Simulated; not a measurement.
An input for fluorite-type CoSi2 (0 0 1) on Si0.75Ge0.25, ordered (0 0 1), half a monolayer of S at both interfaces (film strained to the substrate, faces as cut):

Input:
```yaml
crystal:
  lattice:
    - [5.532557309, -0.000059257, -0.016253927]
    - [-0.000022829, 5.53271172, -0.057145854]
    - [-2.866355922, -0.339399207, 26.974432961]
  atoms:
    - { symbol: Ge, position: [-0.017349941, -0.099679539, 0.094176119] }
    - { symbol: Si, position: [0.4802714, 0.399248826, 0.092404656] }
    - { symbol: Ge, position: [0.43898805, -0.091466522, -0.011000692] }
    - { symbol: Si, position: [-0.091079686, 0.384502906, -0.014349958] }
    - { symbol: Si, position: [0.188450259, 0.153105834, 0.040975314] }
    - { symbol: Si, position: [0.711179542, 0.642891344, 0.041596107] }
    - { symbol: Ge, position: [0.090404243, -0.075666104, 0.298631741] }
    - { symbol: Si, position: [0.592075396, 0.423456893, 0.298700425] }
    - { symbol: Si, position: [0.756275474, 0.162700019, 0.144739792] }
    - { symbol: Si, position: [0.262423219, 0.649465393, 0.14483435] }
    - { symbol: Ge, position: [0.536680464, -0.087851345, 0.196643723] }
    - { symbol: Si, position: [0.036341398, 0.412189753, 0.195474287] }
    - { symbol: Si, position: [0.311729371, 0.175854655, 0.247362814] }
    - { symbol: Si, position: [0.815987001, 0.660320109, 0.247383019] }
    - { symbol: Ge, position: [0.183122825, -0.048017546, 0.50759546] }
    - { symbol: Si, position: [0.696347534, 0.444226703, 0.50857888] }
    - { symbol: Si, position: [0.864331415, 0.181069658, 0.350282375] }
    - { symbol: Si, position: [0.37484887, 0.680600042, 0.349540951] }
    - { symbol: Ge, position: [0.647047388, -0.065714002, 0.404831546] }
    - { symbol: Si, position: [0.147079352, 0.437053191, 0.397792954] }
    - { symbol: Si, position: [0.407043696, 0.212269234, 0.453447836] }
    - { symbol: Si, position: [0.935615351, 0.662861304, 0.453354703] }
    - { symbol: Co, position: [1.007683504, 0.651566122, 0.741924793] }
    - { symbol: Co, position: [0.505894595, 0.1530732, 0.741602308] }
    - { symbol: Co, position: [0.455945539, 0.644865061, 0.643691263] }
    - { symbol: Co, position: [0.948781823, 0.138289392, 0.643214844] }
    - { symbol: Co, position: [0.126420195, 0.647907035, 0.93428227] }
    - { symbol: Co, position: [0.608325168, 0.179685997, 0.933249694] }
    - { symbol: Co, position: [0.558147945, 0.663092524, 0.838376684] }
    - { symbol: Co, position: [1.05992341, 0.163751667, 0.838417623] }
    - { symbol: Si, position: [0.231041689, 0.899455155, 0.694450837] }
    - { symbol: Si, position: [0.731761995, 0.399765579, 0.694052773] }
    - { symbol: Si, position: [0.7321115, 0.894968572, 0.696260488] }
    - { symbol: Si, position: [0.228484401, 0.394407004, 0.693156355] }
    - { symbol: Si, position: [0.664699239, 0.896144818, 0.602631121] }
    - { symbol: Si, position: [0.169259993, 0.387974014, 0.597387973] }
    - { symbol: Si, position: [0.145509402, 0.856985677, 0.597705346] }
    - { symbol: Si, position: [0.642071265, 0.353678074, 0.595798105] }
    - { symbol: Si, position: [0.333388025, 0.916876706, 0.886899604] }
    - { symbol: Si, position: [0.835122986, 0.418884591, 0.886730074] }
    - { symbol: Si, position: [0.842582587, 0.913377517, 0.890068812] }
    - { symbol: Si, position: [0.339441875, 0.411612749, 0.882820863] }
    - { symbol: Si, position: [0.783082408, 0.908706268, 0.791562039] }
    - { symbol: Si, position: [0.282353509, 0.407885829, 0.789146519] }
    - { symbol: Si, position: [0.283058285, 0.907306701, 0.79030957] }
    - { symbol: Si, position: [0.783250004, 0.406703259, 0.790226649] }
    - { symbol: S, position: [0.598142504, 0.832376188, 0.52110437] }
    - { symbol: S, position: [0.385018082, 0.420573595, 0.973893607] }
basis:
  ecutwfc: 500
  ecutrho_ratio: 4
  xc_grid: 4
kpoints:
  mp_grid: { grid: [5, 5, 1] }
hamiltonian:
  xc: r2scan
  dispersion: none
  pseudopotentials: { kind: paw }
scf:
  n_extra_bands: 46
  occupations: { method: fermi_dirac, width: 0.05 }
  convergence: { dr2_threshold: 0.000000001 }
output:
  eigenvalues: true
```

Calculation: r2SCAN (plane waves to 500 eV, PAW). Spin–orbit coupling is left out; the runs are not spin-polarised. Its k-point mesh 5×5×1, Fermi–Dirac width 0.05 eV.

### Question
What does the end of the output print (band table and long remarks left out, numbers rounded to eight decimals)?

### Answer
```
SCF converged after 49 iterations
Free energy (F): -89135.258658 eV
Harris-Foulkes:  -89135.258658 eV  (|F-HF|=7.71e-10)
Internal energy: -89135.189740 eV  (E = F + TS)
E sigma→0 (E₀):  -89135.224199 eV
Entropy (-TS):   -0.068918 eV (-1.436 meV/atom)
Fermi energy:    8.863461 eV
--- Per-component energies (eV) ---
  E_band       = -3905.335954
  E_kinetic    = 5873.245623
  E_local      = -107227.952612  (includes V_loc(G=0)·N_el)
  E_nonlocal   = 6988.560738
  E_hartree    = 50214.523295
  E_xc         = -3527.325599
  E_vxc        = -4067.250910  (∫ρ·V_xc dr)
  E_paw        = -42239.929717  (= ΣΔE_a)
  E_vpaw       = -6119.545686  (= ΣTr[D̂ρ^β])
  E_aug_tail   = 0.000576  (compensation charges beyond the density's cutoff)
  E_vtau       = 218.553653  (kinetic-family band-sum trace: ∫τ·v_τ [+ j·A + Jᵃ·Aᵃ] dr)
  E_ewald      = 795.229589
  E_core_change = -11.541633  (= ΣΔE_core)
  E_smearing   = -0.068918  (= −TS)
  E_closure    = 0.000000  (closes the sum)
  Σ components = -89135.258658   (vs F -89135.258658, Δ=0.00e0)
```

Cost: around 26 core-minutes (rough).
